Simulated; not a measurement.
Effect of x(S) = 0.5, 12 atoms, P1 on SiO2

Consider SiO2 in the rutile structure (stishovite, a high-pressure phase; space group P4_2/mnm, No. 136; a = 4.185 Å, c = 2.669 Å).

The other end (x = 1) is SiS2 in the rutile structure (space group P4_2/mnm, No. 136; a hypothetical phase, not in the database extracts checked): 17.76 Å³/atom, gap 0.32 eV; this end may not be an ambient phase.

Perturbation: S replaces 50.0 % of the O, ordered in a cell of 12 atoms (starting symmetry P1) and fully relaxed. On relaxing, the cell left the rutile structure: each Si went from six neighbours to four (two O and two S). The shifts, the mixing energy, the volume deviation and the bowing therefore include this change of structure, and aren't those of a rutile alloy.

All numbers come from r2SCAN (plane waves to 500 eV, PAW, spin-orbit coupling left out). k-mesh 7×6×6 (Γ-centred); smearing 0.05 eV (Fermi–Dirac), for the changed cell.

```json
[
 {"quantity": "volume per atom", "base": "7.79 Å³", "changed": "18.69 Å³", "shift": "+10.90 Å³"},
 {"quantity": "density", "base": "4.27 g/cm³", "changed": "2.26 g/cm³", "shift": "-2.01 g/cm³"},
 {"quantity": "band gap", "base": "6.51 eV", "changed": "2.58 eV", "shift": "-3.937 eV"},
 {"quantity": "gap character (in this cell's own zone, which can be folded)", "base": "direct at Γ", "changed": "direct at Γ", "shift": "–"},
 {"quantity": "valence-band top at Γ (three highest levels, from the VBM)", "base": "0.00, -0.88, -0.88 eV", "changed": "0.00, -1.69, -2.01 eV", "shift": "–"},
 {"quantity": "mixing energy (against an end that may be hypothetical)", "base": "–", "changed": "-53 meV/atom", "shift": "–"},
 {"quantity": "deviation of the volume from the linear (Vegard-type) interpolation", "base": "–", "changed": "+46.3 %", "shift": "–"},
 {"quantity": "bowing parameter b of this ordering, from Eg = [1−x] Eg[0] + x Eg[1] − b x [1−x]", "base": "–", "changed": "3.4 eV", "shift": "–"}
]
```

Final structure:

```yaml
crystal:
  lattice:
    - [6.12431, 0.00000, 0.00000]
    - [2.63208, 6.05147, 0.00000]
    - [2.64038, -0.07861, 6.05192]
  atoms:
    - { symbol: Si, position: [0.10899, 0.57955, 0.44845] }
    - { symbol: Si, position: [0.65360, 0.44347, 0.58371] }
    - { symbol: Si, position: [0.01189, 0.00144, 0.13489] }
    - { symbol: Si, position: [0.55728, 0.13461, 0.00162] }
    - { symbol: O, position: [0.07785, 0.79123, 0.28933] }
    - { symbol: O, position: [0.82380, 0.96857, 0.03378] }
    - { symbol: O, position: [0.81892, 0.58466, 0.58710] }
    - { symbol: S, position: [0.25676, 0.64493, 0.66400] }
    - { symbol: S, position: [0.32920, 0.24533, 0.33673] }
    - { symbol: S, position: [0.82761, 0.33933, 0.24551] }
    - { symbol: S, position: [0.37305, 0.98863, 0.88475] }
    - { symbol: O, position: [0.66105, 0.27825, 0.79013] }
```

Cost of the whole job for the changed cell (relaxation, final SCF and bands): around 60 core-minutes (rough).

These are small ordered cells, not random alloys; other orderings at the same x differ. Whether these cells are dynamically stable was not tested. Labels are those of the standard path for the cell's own space group.

The program is a code for electronic structure.
